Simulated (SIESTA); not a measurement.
A self-consistent single point of Sr₃In (Fm-3m, 4 atoms in the cell) with SIESTA.

Method: GGA PBEsol, numerical atomic orbitals DZP, PseudoDojo PBEsol standard norm-conserving potentials (rewritten from UPF to PSML) (SIESTA).

```
Sr3In
1.0
    0.00000     4.33444     4.33444
    4.33444     0.00000     4.33444
    4.33444     4.33444     0.00000
Sr In
3 1
Direct
  0.75000   0.75000   0.75000
  0.25000   0.25000   0.25000
  0.50000   0.50000   0.50000
  0.00000   0.00000   0.00000
```

Reference input (self-consistent single point, DFT, GGA PBEsol, numerical atomic orbitals DZP, PseudoDojo PBEsol standard norm-conserving potentials (rewritten from UPF to PSML)): XC.functional = GGA; XC.authors = PBEsol; potentials = PseudoDojo PBEsol standard; PAO.BasisSize = DZP; PAO.EnergyShift = 0.005 Ry; MeshCutoff = 350 Ry; kgrid.MonkhorstPack = 7 7 7; OccupationFunction = FD; ElectronicTemperature = 1160.45 K; MaxSCFIterations = 150; SCF.Mixer.Method = Pulay; SCF.Mixer.Weight = 0.25. This run's input differs from it in these lines:

```diff
@@ -30,5 +30,5 @@
 %block kgrid.MonkhorstPack
-    7   0   0  0.0
-    0   7   0  0.0
-    0   0   7  0.0
+    4   0   0  0.0
+    0   4   0  0.0
+    0   0   4  0.0
 %endblock kgrid.MonkhorstPack
```

Log, with long lists cut:

```
        iscf     Eharris(eV)        E_KS(eV)     FreeEng(eV)     dDmax    Ef(eV) dHmax(eV)
   scf:    1    -4574.387435    -4591.354473    -4591.413082  3.869272 -3.574906  3.117715
   scf:    2    -4592.178232    -4591.809123    -4591.861812  0.189738 -3.614899  1.709102
   scf:    3    -4592.058381    -4591.956137    -4592.011616  0.093561 -3.653376  0.766940
   scf:    4    -4591.985125    -4591.973211    -4592.032267  0.084890 -3.683610  0.026637
   scf:    5    -4591.973433    -4591.973337    -4592.032297  0.004157 -3.685579  0.022677
   scf:    6    -4591.973317    -4591.973332    -4592.032309  0.001916 -3.686561  0.006833
   scf:    7    -4591.973378    -4591.973356    -4592.032310  0.000641 -3.687016  0.001407
   scf:    8    -4591.973353    -4591.973354    -4592.032310  0.000066 -3.686998  0.000703
SCF Convergence by DM+H criterion
max |DM_out - DM_in|         :     0.0000659340
max |H_out - H_in|      (eV) :     0.0007034625
SCF cycle converged after 8 iterations

Using DM_out to compute the final energy and forces

siesta: E_KS(eV) =            -4591.9734

siesta: E_KS - E_eggbox =     -4591.9734

siesta: Atomic forces (eV/Ang):
     1    0.000016    0.000016    0.000016
     2   -0.000016   -0.000016   -0.000016
     3    0.000000    0.000000    0.000000
     4    0.000000    0.000000    0.000000
   Tot    0.000000    0.000000    0.000000
   Max    0.000016
   Res    0.000011    sqrt( Sum f_i^2 / 3N )
   Max    0.000016    constrained

Stress tensor Voigt[x,y,z,yz,xz,xy] (kbar):      -44.05      -44.05      -44.05       -0.03       -0.03       -0.03
(Free)E + p*V (eV/cell)    -4587.5550
   [... lines left out ...]
siesta: FreeEng =     -4592.032310
siesta: Cell volume =        162.866021 Ang**3
siesta:          44.04510393         44.04442437  kBar
   [... lines left out ...]
   4 15.611   1.391   0.066   2.182   2.182   2.182  -0.944  -0.944  -0.944
              2.005   2.005   2.007   2.005   2.007   0.061   0.061   0.115

              0.061   0.115

mulliken: Qtot =       43.000

Mulliken Atomic Populations:
Atom #   charge [q] valence [e]  Species
     1     1.036733    8.963267  Sr
     2     1.036733    8.963267  Sr
     3     0.537453    9.462547  Sr
     4    -2.610918   15.610918  In
 Total    -0.000000
```

The run converged in 8 iterations. Against the reference run the free energy hardly moves (within 1 meV/atom) and the pressure goes from 4.61 to 4.40 GPa.

The starting cell comes from a database of computed structures (which also holds hypothetical and non-ambient phases and stackings), without a prior relaxation at this level. Values carry the incompleteness of an atom-centred basis. With a pressure of about 4 GPa the cell is away from its equilibrium volume at this level.
